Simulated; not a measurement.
**What isotropic strain +1.50 % does to PbS**

Take PbS in the rock salt structure (space group Fm-3m, No. 225; a = 5.903 Å) as the base.

Modification: the cell is scaled by 1.0150 in all directions; the atoms relax in the strained cell.

All numbers come from PBEsol (PAW; 420 eV plane waves; spin-orbit coupling left out). k-mesh 10×10×10 (Γ-centred); smearing 0.05 eV (Fermi–Dirac).

```csv
quantity,base,changed,shift
space group,Fm-3m (No. 225),Fm-3m (No. 225),–
shortest interatomic distance,2.951 Å,2.996 Å,+0.0443 Å
energy relative to the base (free energy F),0 meV/atom,+9.3 meV/atom,+9.3 meV/atom
pressure,0.00 GPa,-2.43 GPa,-2.43 GPa
band gap,0.19 eV,0.36 eV,+0.163 eV
gap character,direct at L,direct at L,–
mean gap deformation potential ΔEg/Δln V,–,+3.6 eV,–
width of the top valence band,3.58 eV,3.24 eV,-0.34 eV
electron mass,"0.070 mₑ along k, 0.15 mₑ across (at L)","0.12 mₑ along k, 0.15 mₑ across (at L)",–
"valley order (the lowest conduction-band minima on the path, energy above the VBM, named in the base's zone)","L along ⟨111⟩ 0.19 eV; a point along ⟨110⟩, about 0.7 Å⁻¹ from Γ 1.14 eV","L along ⟨111⟩ 0.36 eV; a point along ⟨110⟩, about 0.6 Å⁻¹ from Γ 1.25 eV",–
```

Final structure:

```yaml
crystal:
  lattice:
    - [0.00000, 2.99561, 2.99561]
    - [2.99561, 0.00000, 2.99561]
    - [2.99561, 2.99561, 0.00000]
  atoms:
    - { symbol: Pb, position: [0.00000, 0.00000, 0.00000] }
    - { symbol: S, position: [0.50000, 0.50000, 0.50000] }
```

Cost of the whole job for the changed cell (relaxation, final SCF and bands): roughly 10 core-seconds.

Spin-orbit coupling, missing from the scalar runs, can matter with Pb. Effective masses come from finite differences of ±0.01 Å⁻¹. Along k means along the line from Γ to the band edge. Whether these cells are dynamically stable was not tested. A zero or small gap of PbS can be the functional's error rather than a property of the material.
